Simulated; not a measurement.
# (AlAs)4/(InAs)10 zinc blende (001) superlattice on InAs

A (001) superlattice of 4 double layers of AlAs and 10 of InAs (both in the zinc blende type), in-plane lattice that of InAs; the cell holds Al4As14In10.

Level of theory: PBE (plane waves to 420 eV, PAW). Scalar-relativistic, without spin–orbit coupling; PBE gaps are too small against experiment. Its k-point mesh 7×7×1, Fermi–Dirac width 0.01 eV.

The period comes out as 41.36 Å and the in-plane lattice vector is 4.378 Å. The strain of bulk AlAs held on this lattice, in plane and along the normal is +8.07 %, then -8.38 % and the PBE gap of the superlattice over the mesh and listed points off it is under 0.05 eV.

```xyz
28
Lattice="4.3777 0.0000 0.0000 0.0000 4.3777 0.0000 0.0000 0.0000 41.3571" Properties=species:S:1:pos:R:3 pbc="T T T"
Al     0.0000     0.0000     0.0784
As     2.1889     0.0000     1.3913
Al     2.1889     2.1889     2.7035
As     0.0000     2.1889     4.0163
Al     0.0000     0.0000     5.3290
As     2.1889     0.0000     6.6413
Al     2.1889     2.1889     7.9542
As     0.0000     2.1889     9.2450
In     0.0000     0.0000    10.8003
As     2.1889     0.0000    12.3413
In     2.1889     2.1889    13.8846
As     0.0000     2.1889    15.4287
In     0.0000     0.0000    16.9731
As     2.1889     0.0000    18.5177
In     2.1889     2.1889    20.0621
As     0.0000     2.1889    21.6065
In     0.0000     0.0000    23.1506
As     2.1889     0.0000    24.6948
In     2.1889     2.1889    26.2390
As     0.0000     2.1889    27.7832
In     0.0000     0.0000    29.3276
As     2.1889     0.0000    30.8719
In     2.1889     2.1889    32.4165
As     0.0000     2.1889    33.9610
In     0.0000     0.0000    35.5051
As     2.1889     0.0000    37.0484
In     2.1889     2.1889    38.5893
As     0.0000     2.1889    40.1447
```
